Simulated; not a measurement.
Where the default PAW files enter, the runs use the earlier of the program's two default sets.

Evanescent states of AlAs (F-43m, zinc blende, 2 atoms a cell, 22.9 Å³ an atom) along the normal of (111)

The numbers are results of r2SCAN (plane waves, PAW), not measurements.

The gap is the functional's own, uncorrected, and κ follows it; spin-orbit coupling is left out. Mid-gap means the computed energy nearest the middle.

Energies count from the valence-band top; κ is the least over a 12×12 mesh across the current.

```json
[
 {"E (eV)": "0.05", "κ (1/Å)": "0.036", "where": "Γ"},
 {"E (eV)": "0.15", "κ (1/Å)": "0.062", "where": "Γ"},
 {"E (eV)": "0.25", "κ (1/Å)": "0.078", "where": "Γ"},
 {"E (eV)": "0.35", "κ (1/Å)": "0.091", "where": "Γ"},
 {"E (eV)": "0.45", "κ (1/Å)": "?", "where": "Γ"},
 {"E (eV)": "0.55", "κ (1/Å)": "0.109", "where": "Γ"},
 {"E (eV)": "0.65", "κ (1/Å)": "?", "where": "Γ"},
 {"E (eV)": "0.75", "κ (1/Å)": "?", "where": "Γ"},
 {"E (eV)": "0.85", "κ (1/Å)": "?", "where": "Γ"},
 {"E (eV)": "0.95", "κ (1/Å)": "?", "where": "Γ"},
 {"E (eV)": "1.05", "κ (1/Å)": "?", "where": "Γ"},
 {"E (eV)": "1.15", "κ (1/Å)": "?", "where": "Γ"},
 {"E (eV)": "1.25", "κ (1/Å)": "0.136", "where": "Γ"},
 {"E (eV)": "1.35", "κ (1/Å)": "?", "where": "Γ"},
 {"E (eV)": "1.45", "κ (1/Å)": "0.136", "where": "Γ"},
 {"E (eV)": "1.55", "κ (1/Å)": "0.134", "where": "off Γ"},
 {"E (eV)": "1.65", "κ (1/Å)": "0.109", "where": "off Γ"},
 {"E (eV)": "1.75", "κ (1/Å)": "0.070", "where": "off Γ"}
]
```

Problem. Fill in the missing entries.

Solution. 
- 0.45, κ (1/Å): 0.101
- 0.65, κ (1/Å): 0.116
- 0.75, κ (1/Å): 0.121
- 0.85, κ (1/Å): 0.126
- 0.95, κ (1/Å): 0.130
- 1.05, κ (1/Å): 0.133
- 1.15, κ (1/Å): 0.135
- 1.35, κ (1/Å): 0.137
